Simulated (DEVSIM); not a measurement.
System: TiN/Al2O3/n-In0.53Ga0.47As capacitor, at 300 K.

| layer (left to right) | material | thickness (nm) | Nd (cm⁻³) |
|---|---|---|---|
| 1 | Al2O3 | 23.0 | - |
| 2 | In0.53Ga0.47As | 2600 | 4.8e16 |

Metal gate on the left, work function 4.7 eV. Fixed charge at the semiconductor interface -5.6e11 cm⁻² (in units of +e); interface traps 8.1e10 cm⁻² eV⁻¹, uniform in energy, neutral level at 0.5 of the gap above the valence band.

This is a model device: material constants are rounded textbook-type values typed into the input, and sizes, dopings and lifetimes were drawn at random. Values at 300 K; Nc and Nv go as T^1.5, mobilities as T to minus their exponent, the gap by Varshni's rule with the affinity fixed.

```csv
parameter,Al2O3,In0.53Ga0.47As
gap (eV),6.8,0.74
affinity (eV),1.35,4.51
permittivity,9,13.9
Nc (cm⁻³),-,2.1e17
Nv (cm⁻³),-,7.7e18
Varshni α (eV/K),-,0.00035
Varshni β (K),-,190
```

Simulated with DEVSIM: 1D Poisson equation in equilibrium, Boltzmann statistics, complete ionisation; no quantum confinement or tunnelling. Metal contacts follow the ideal Schottky-Mott rule: no Fermi-level pinning, no interface dipoles.

Base results: threshold voltage (band bending 2φF) (V) -0.47; minimum of the low-frequency capacitance (μF/cm²) 0.0890; flat-band voltage (V) 0.42; capacitance of the dielectric stack (μF/cm²) 0.346.

Question: What follows from this one change: Al2O3 thickness 0.023 → 0.0092 μm?

Answer: threshold voltage (band bending 2φF) -0.47 → -0.44 V; minimum of the low-frequency capacitance 0.0890 → 0.105 μF/cm²; flat-band voltage 0.42 → 0.26 V; capacitance of the dielectric stack 0.346 → 0.866 μF/cm².

Question: What follows from this one change: gate work function 4.7 → 4.4 eV?

Answer: threshold voltage (band bending 2φF) -0.47 → -0.77 V; minimum of the low-frequency capacitance little changed (0.0890 μF/cm²); flat-band voltage 0.42 → 0.12 V; capacitance of the dielectric stack little changed (0.346 μF/cm²).

Question: What follows from this one change: temperature 300 → 350 K?

Answer: threshold voltage (band bending 2φF) -0.47 → -0.41 V; minimum of the low-frequency capacitance 0.0890 → 0.0941 μF/cm²; flat-band voltage 0.42 → 0.41 V; capacitance of the dielectric stack little changed (0.346 μF/cm²).

Question: What follows from this one change: substrate doping 4.8e+16 → 9.6e+15 cm^-3?

Answer: threshold voltage (band bending 2φF) -0.47 → -0.25 V; minimum of the low-frequency capacitance 0.0890 → 0.0557 μF/cm²; flat-band voltage 0.42 → 0.38 V; capacitance of the dielectric stack little changed (0.346 μF/cm²).
